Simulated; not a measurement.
Adsorption energy and surface dipole of H2O on the 1x1 (10-10) surface of wurtzite ZnO (cut with top plane O + Zn), one in a 2x1 cell, started at the site 'top Zn #2', worked from the runs' numbers; total energies count from the potentials' own zero.

Computed with PBE with D3(BJ) dispersion (plane waves to 420 eV, PAW).

Set-up: 35 atoms, 9.4 Å thick at the start under the adsorbate (thin: gaps and levels are the slab's own); mesh 3x4x1; 0.01 eV smearing; dipole correction on; 16 atoms held, the rest relaxed; no symmetry held; no spin, no spin-orbit, no U. At the end it is bonded to Zn. In D3-corrected PBE it is, or lies within 0.03 eV of, the lowest of the starts that converged.

```json
[
 {"quantity": "slab with the adsorbate", "value": "-62792.017 eV"},
 {"quantity": "clean slab, same cell and mesh", "value": "-62191.661 eV"},
 {"quantity": "reference, H2O(g)", "value": "-599.231 eV"},
 {"quantity": "area of the cell", "value": "34.72 Å²"},
 {"quantity": "change of the step from the bottom to the top vacuum level", "value": "-0.801 eV"}
]
```

Task: What is the adsorption energy against this reference?

Result: E(slab + adsorbate) − E(slab) − E(reference) = -1.12 eV, so in this state the adsorbate is more stable than in the reference, at a coverage of 2.88 a nm².

Task: What dipole does adsorption add to the slab along the outward normal (Helmholtz relation, ε₀ = 0.005526 e/(V·Å))?

Result: p = −ε₀·A·ΔV = 0.154 e·Å = 0.74 D; its positive end points to the vacuum, which lowers the vacuum level.
